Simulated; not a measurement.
**(Ga,In)As: Ga₃InAs₄**

A 16-atom cell of (Ga,In)As started in the zinc blende structure, site fractions Ga 0.750, In 0.250, short-range order -0.11 in the first shell of the mixed sites (0 is random, a negative value favours unlike neighbours), space group Amm2 at the end, an ordered arrangement that its symmetry holds.

The mixing enthalpy is taken against the end members in the zinc blende type, relaxed in the same cell and mesh.

These are PBE (plane waves to 420 eV, PAW) values and carry that method's errors. No spin–orbit coupling; PBE gaps are too small against experiment. Its k-point mesh 4×4×4, Fermi–Dirac width 0.01 eV.

| Quantity | Value |
|---|---|
| volume per atom | 25.19 Å³ |
| As–Ga bonds | 2.512 Å on average, from 2.474 to 2.540 (24) |
| As–In bonds | 2.622 Å on average, from 2.613 to 2.631 (8) |
| mixing enthalpy per site of the mixed sublattice | 42 meV |
| departure of the mean lattice parameter from Vegard's line | under 0.15 %, inside the noise of the relaxations |
| PBE gap over the mesh and listed points off it | 0.09 eV |

```yaml
crystal:
  lattice:
    - [-0.00404, 5.85789, 5.87226]
    - [5.85789, -0.00404, 5.87226]
    - [5.85385, 5.85385, 0.00000]
  atoms:
    - { symbol: Ga, position: [0.99980, 0.00035, 0.99992] }
    - { symbol: Ga, position: [0.99980, 0.00035, 0.49992] }
    - { symbol: In, position: [0.99952, 0.49952, 0.00048] }
    - { symbol: In, position: [0.99952, 0.49952, 0.50048] }
    - { symbol: Ga, position: [0.49949, 0.99949, 0.00051] }
    - { symbol: Ga, position: [0.49949, 0.99949, 0.50051] }
    - { symbol: Ga, position: [0.50035, 0.49980, 0.99992] }
    - { symbol: Ga, position: [0.50035, 0.49980, 0.49992] }
    - { symbol: As, position: [0.12954, 0.11102, 0.12972] }
    - { symbol: As, position: [0.12954, 0.11102, 0.62972] }
    - { symbol: As, position: [0.13536, 0.63536, 0.11464] }
    - { symbol: As, position: [0.13536, 0.63536, 0.61464] }
    - { symbol: As, position: [0.62492, 0.12492, 0.12508] }
    - { symbol: As, position: [0.62492, 0.12492, 0.62508] }
    - { symbol: As, position: [0.61102, 0.62954, 0.12972] }
    - { symbol: As, position: [0.61102, 0.62954, 0.62972] }
```
